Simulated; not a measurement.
## Worked sum: formation energy of B4C (Cm) from the elements

We look at the formation energy of B4C (Cm) from the elements. Reaction: C (graphite) + 4 B (R-3m) → B4C (Cm). A negative value means that the right-hand side lies lower. The value is per atom of the solid.

B4C (Cm), 15 atoms in the cell; this is a cell whose start was taken from, or built on, an entry of a structure database, and that this text hasn't matched to a measured one. Conventional cell: a = 8.720 Å, b = 5.573 Å, c = 5.023 Å, α = γ = 90.00°, β = 118.75°.

Setting: static, neutral cells (PAW) whose structures rest at the PBE+D3(BJ) level. The program runs with its default PAW set. Other levels take these structures. The lattices are those relaxed with PBE+D3(BJ), so at other levels the solids can be strained, which adds to the spread.

Total energies of the cells in eV, at zero smearing width. They compare only within one column; the weights balance every element.

```json
[
 {"cell": "B4C (Cm)", "atoms": "15", "weight": "+4/3", "PBE+D3(BJ)": "-2628.25341", "RPBE": "-2642.12937"},
 {"cell": "C (graphite)", "atoms": "4", "weight": "−1", "PBE+D3(BJ)": "-1004.33912", "RPBE": "-1008.87576"},
 {"cell": "B (R-3m)", "atoms": "12", "weight": "−4/3", "PBE+D3(BJ)": "-1873.46252", "RPBE": "-1883.98291"}
]
```

PBE+D3(BJ): 4/3 × (-2628.25341) − (-1004.33912) − 4/3 × (-1873.46252) = -2.049 eV; dividing by 20 atoms gives -0.10 eV/atom.

RPBE: 4/3 × (-2642.12937) − (-1008.87576) − 4/3 × (-1883.98291) = -1.986 eV; dividing by 20 atoms gives -0.10 eV/atom.

What follows from the PBE+D3(BJ) value: A formula unit of B4C has 5 atoms, so it forms with -0.1024 × 5 = -0.512 eV, or -49.4 kJ/mol at 96.485 kJ/mol per eV.
